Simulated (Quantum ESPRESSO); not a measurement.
Predicting one run from its neighbours: the energy against the mesh, GaP (R3m, 2 atoms in the cell)

```xyz
2
Lattice="1.9326 -1.1158 3.1560 0.0000 2.2316 3.1560 -1.9326 -1.1158 3.1560" Properties=species:S:1:pos:R:3 pbc="T T T"
Ga     0.0000     0.0000     0.0500
P      0.0000     0.0000     2.3670
```

Level of theory: PBE, GBRV 1.5 ultrasoft (PBE) pseudopotentials (plane waves; Quantum ESPRESSO).

Base settings: ecutwfc = 50 Ry; ecutrho = 250 Ry; occupations = smearing; smearing = fd; degauss = 0.00147 Ry; potentials = {Ga: ga_pbe_v1.4.uspp.F.UPF, P: p_pbe_v1.5.uspp.F.UPF}; K_POINTS = automatic 7 7 7 0 0 0; conv_thr = 1e-09 Ry.

The last step of the ladder, which sets the zero, is K_POINTS = automatic 23 23 23 0 0 0.

The starting cell has typed, rounded lattice constants, without a prior relaxation at this level. Its lattice was rescaled by up to half a per cent. One atom was moved a little off its site on purpose.

The meshes are centred on Γ.

In a gapped crystal the sum over the mesh converges exponentially with the size of the supercell that the mesh stands for: ln(ΔF) = a + b·N.

| K_POINTS | divisions along the first axis | F less the last step's (meV/atom) | ln of it |
|---|---|---|---|
| automatic 3 3 3 0 0 0 | 3 | 249.70 | 5.520 |
| automatic 4 4 4 0 0 0 | 4 | ? | ? |
| automatic 5 5 5 0 0 0 | 5 | 22.81 | 3.127 |
| automatic 6 6 6 0 0 0 | 6 | 8.05 | 2.086 |
| automatic 7 7 7 0 0 0 | 7 | 3.05 | 1.115 |

Fit the line to the 4 rows given and predict the withheld one.

Means: x̄ = 5.2500, ȳ = 2.9620. Σ(x − x̄)(y − ȳ) = -9.686 and Σ(x − x̄)² = 8.750, so b = -1.107 and a = ȳ − b·x̄ = 8.7737; each further division cuts the miss by a factor of 3.0. The largest residual of the fitted rows is 0.11. At x = 4 the line gives 4.346, that is 77.2 meV/atom. The run gave 70.71 meV/atom, a miss of 6.49 meV/atom (9 %). The table is a window of a longer ladder. The rows were chosen because the form fits them, the withheld one included, so this shows the method and is no test of the form.

Left out of this page: 10 runs of the series outside the window shown, repeating another row's setting, or not comparable.
